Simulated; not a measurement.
Take TlBr in the CsCl type structure (space group Pm-3m, No. 221; a = 4.053 Å) as the base. Axes: x, y, z lie along the cube axes.

Method: PBE, PAW, cutoff 420 eV, no SOC.

Strains are applied to the cell and any free atomic positions relax; under biaxial strain the out-of-plane vector relaxes too.

One change was made to it. Results:

| quantity | base | after |
|---|---|---|
| valley order (the lowest conduction-band minima on the path, energy above the VBM, named in the base's zone) | X along ⟨100⟩ 1.99 eV; R along ⟨111⟩ 2.35 eV | X along [010] 1.74 eV; X along [001] 2.00 eV; R along [111] 2.07 eV |
| energy relative to the base (free energy F) | 0 meV/atom | +5.3 meV/atom |
| shortest interatomic distance | 3.510 Å | 3.473 Å |

Problem. What was done to the base?
A) biaxial strain −2.50 %, plane normal [001], relaxed out of plane
B) biaxial strain +2.00 %, plane normal [001], relaxed out of plane
C) biaxial strain +2.50 %, plane normal [001], relaxed out of plane
D) biaxial strain −1.50 %, plane normal [001], relaxed out of plane
E) biaxial strain +1.50 %, plane normal [001], relaxed out of plane

Solution. A, biaxial strain −2.50 %, plane normal [001], relaxed out of plane. For comparison, the valley order in the other runs: biaxial strain +1.50 %, plane normal [001], relaxed out of plane gives X along [001] 1.93 eV; X along [010] 2.07 eV; R along [111] 2.30 eV; biaxial strain +2.50 %, plane normal [001], relaxed out of plane gives X along [001] 1.90 eV; X along [010] 2.11 eV; R along [111] 2.28 eV; biaxial strain −1.50 %, plane normal [001], relaxed out of plane gives X along [010] 1.85 eV; X along [001] 2.00 eV; R along [111] 2.18 eV; biaxial strain +2.00 %, plane normal [001], relaxed out of plane gives X along [001] 1.92 eV; X along [010] 2.09 eV; R along [111] 2.29 eV.

With Tl present, leaving out spin-orbit coupling can change the band edges. The levels and masses belong to the bands next to the band gap. Whether these cells are dynamically stable was not tested.
